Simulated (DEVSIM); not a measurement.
Structure: Ni/ZrO2/SiO2/p-Si capacitor, at 300 K.

| layer (left to right) | material | thickness (nm) | Na (cm⁻³) |
|---|---|---|---|
| 1 | ZrO2 | 3.60 | - |
| 2 | SiO2 | 0.650 | - |
| 3 | Si | 7100 | 6.5e15 |

Metal gate on the left, work function 5.1 eV. Fixed charge at the semiconductor interface 0 cm⁻² (in units of +e); no interface traps.

The device is made up for the run: typed textbook-type constants, with dimensions and the other settings drawn at random. Values at 300 K.

| parameter | ZrO2 | SiO2 | Si |
|---|---|---|---|
| gap (eV) | 5.7 | 9 | 1.124 |
| affinity (eV) | 2.6 | 0.9 | 4.05 |
| permittivity | 25 | 3.9 | 11.7 |
| Nc (cm⁻³) | - | - | 2.86e19 |
| Nv (cm⁻³) | - | - | 3.1e19 |

Model (solved in DEVSIM): 1D Poisson equation in equilibrium, Boltzmann statistics, complete ionisation; no quantum confinement or tunnelling. Metal contacts follow the ideal Schottky-Mott rule: no Fermi-level pinning, no interface dipoles.

**Question.** Tabulate band edges, carrier densities and field at 0.6 V on the gate.

**Answer.** Energies count from the Fermi level of the right contact; mesh points crowd at the junctions.

```tsv
x (μm)	Ec (eV)	Ev (eV)	n (cm⁻³)	p (cm⁻³)	field (V/cm)
0.000	1.900	-3.800	< 1e2	< 1e2	14000
0.001151	1.902	-3.798	< 1e2	< 1e2	14000
0.002529	1.903	-3.797	< 1e2	< 1e2	14000
0.003640	3.605	-5.395	< 1e2	< 1e2	87000
0.004464	0.461	-0.663	5.1e11	2.3e8	29000
0.006297	0.466	-0.658	4.2e11	2.8e8	29000
0.01057	0.479	-0.645	2.6e11	4.5e8	28000
0.02678	0.523	-0.601	4.6e10	2.5e9	27000
0.05836	0.603	-0.521	2.1e9	5.4e10	24000
0.1321	0.749	-0.375	7400000	1.6e13	16000
0.3040	0.892	-0.232	29000	4.0e15	2300
0.9555	0.905	-0.219	18000	6.5e15	≈ 0
2.225	0.905	-0.219	18000	6.5e15	≈ 0
4.659	0.905	-0.219	18000	6.5e15	≈ 0
6.306	0.905	-0.219	18000	6.5e15	≈ 0
6.763	0.905	-0.219	18000	6.5e15	≈ 0
6.963	0.905	-0.219	18000	6.5e15	≈ 0
7.045	0.905	-0.219	18000	6.5e15	≈ 0
7.085	0.905	-0.219	18000	6.5e15	≈ 0
7.097	0.905	-0.219	18000	6.5e15	≈ 0
7.102	0.905	-0.219	18000	6.5e15	≈ 0
7.104	0.905	-0.219	18000	6.5e15	≈ 0
```
